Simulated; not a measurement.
Starting structure for the (115) surface of silicon, unpaired: 0 pairs of surface atoms bonded, no caps (bottom of the slab: built like the top, H on every dangling bond, free).

```yaml
crystal:
  lattice:
    - [7.73575, 0.00000, 0.00000]
    - [1.93394, 10.04903, 0.00000]
    - [0.00000, 0.00000, 30.00000]
  atoms:
    - { symbol: Si, position: [0.10077, 0.00000, 0.31772] }
    - { symbol: Si, position: [0.39923, 0.00000, 0.31772] }
    - { symbol: Si, position: [0.44444, 0.22222, 0.34404] }
    - { symbol: Si, position: [0.94444, 0.22222, 0.34404] }
    - { symbol: Si, position: [0.19336, 0.62963, 0.35281] }
    - { symbol: Si, position: [0.49182, 0.62963, 0.35281] }
    - { symbol: Si, position: [0.53704, 0.85185, 0.37913] }
    - { symbol: Si, position: [0.03704, 0.85185, 0.37913] }
    - { symbol: Si, position: [0.18519, 0.25926, 0.38790] }
    - { symbol: Si, position: [0.68519, 0.25926, 0.38790] }
    - { symbol: Si, position: [0.62963, 0.48148, 0.41422] }
    - { symbol: Si, position: [0.12963, 0.48148, 0.41422] }
    - { symbol: Si, position: [0.27778, 0.88889, 0.42299] }
    - { symbol: Si, position: [0.77778, 0.88889, 0.42299] }
    - { symbol: Si, position: [0.72222, 0.11111, 0.44931] }
    - { symbol: Si, position: [0.22222, 0.11111, 0.44931] }
    - { symbol: Si, position: [0.37037, 0.51852, 0.45808] }
    - { symbol: Si, position: [0.87037, 0.51852, 0.45808] }
    - { symbol: Si, position: [0.81481, 0.74074, 0.48440] }
    - { symbol: Si, position: [0.31481, 0.74074, 0.48440] }
    - { symbol: Si, position: [0.46296, 0.14815, 0.49317] }
    - { symbol: Si, position: [0.96296, 0.14815, 0.49317] }
    - { symbol: Si, position: [0.90741, 0.37037, 0.51949] }
    - { symbol: Si, position: [0.40741, 0.37037, 0.51949] }
    - { symbol: Si, position: [0.55556, 0.77778, 0.52826] }
    - { symbol: Si, position: [0.05556, 0.77778, 0.52826] }
    - { symbol: Si, position: [0.00000, 0.00000, 0.55458] }
    - { symbol: Si, position: [0.50000, 0.00000, 0.55458] }
    - { symbol: Si, position: [0.64815, 0.40741, 0.56335] }
    - { symbol: Si, position: [0.14815, 0.40741, 0.56335] }
    - { symbol: Si, position: [0.09259, 0.62963, 0.58967] }
    - { symbol: Si, position: [0.59259, 0.62963, 0.58967] }
    - { symbol: Si, position: [0.74074, 0.03704, 0.59844] }
    - { symbol: Si, position: [0.24074, 0.03704, 0.59844] }
    - { symbol: Si, position: [0.18519, 0.25926, 0.62476] }
    - { symbol: Si, position: [0.68519, 0.25926, 0.62476] }
    - { symbol: Si, position: [0.83333, 0.66667, 0.63353] }
    - { symbol: Si, position: [0.33333, 0.66667, 0.63353] }
    - { symbol: Si, position: [0.27778, 0.88889, 0.65985] }
    - { symbol: Si, position: [0.77778, 0.88889, 0.65985] }
    - { symbol: Si, position: [0.92593, 0.29630, 0.66862] }
    - { symbol: Si, position: [0.42593, 0.29630, 0.66862] }
    - { symbol: Si, position: [0.37037, 0.51852, 0.69494] }
    - { symbol: Si, position: [0.87037, 0.51852, 0.69494] }
    - { symbol: Si, position: [0.01852, 0.92593, 0.70371] }
    - { symbol: Si, position: [0.51852, 0.92593, 0.70371] }
    - { symbol: Si, position: [0.46296, 0.14815, 0.73003] }
    - { symbol: Si, position: [0.96296, 0.14815, 0.73003] }
    - { symbol: H, position: [0.04777, 0.97327, 0.27171] }
    - { symbol: H, position: [0.45829, 0.97642, 0.26997] }
    - { symbol: H, position: [0.41251, 0.32074, 0.30432] }
    - { symbol: H, position: [0.91485, 0.31564, 0.30529] }
    - { symbol: H, position: [0.15413, 0.60107, 0.30431] }
    - { symbol: H, position: [0.55087, 0.61093, 0.30567] }
```

Method: PBE (plane waves to 420 eV, PAW).

Slab: 54 atoms, 13.8 Å thick at the start with caps and adatoms (thin: gaps and levels are the slab's own); k 4x3x1, smearing 0.025 eV, dipole-corrected; 8 atoms held, the rest relaxed; no symmetry held; no spin, no spin-orbit, no U. Held atoms (counted from 1): 21, 22, 23, 24, 25, 26, 27, 28.

Task: Which atoms move most when this structure relaxes, how far, and what energy is gained?

Result: the energy falls by 4.53 eV; 2 Si–Si bonds formed. In PBE it lies 0.12 eV a 1x1 cell over the lowest computed structure of the same composition (2 pairs of surface atoms bonded, no caps, spin-polarised start). Moves over a fifth of the largest (Å, atoms counted from 1):

| atom | Δx | Δy | Δz |
|---|---|---|---|
| Si43 | 1.03 | -0.18 | -0.56 |
| Si47 | 0.76 | 0.05 | 0.11 |
| Si48 | -0.66 | 0.03 | 0.06 |
| Si46 | 0.16 | 0.50 | -0.40 |
| Si45 | -0.09 | 0.48 | -0.43 |
| Si44 | -0.61 | -0.01 | 0.05 |
| H53 | -0.22 | -0.06 | 0.24 |
| H50 | 0.17 | -0.14 | 0.22 |
| H54 | 0.15 | -0.14 | 0.19 |

Path of the relaxation:

| step | E − E_final (eV) | largest force component (eV/Å) |
|---|---|---|
| 1 | 4.535 | 1.374 |
| 3 | 2.601 | 0.575 |
| 6 | 2.308 | 0.091 |
| 8 | 1.860 | 0.715 |
| 11 | 0.256 | 0.604 |
| 13 | 0.065 | 0.146 |
| 16 | 0.013 | 0.169 |
| 19 | 0.000 | 0.019 |
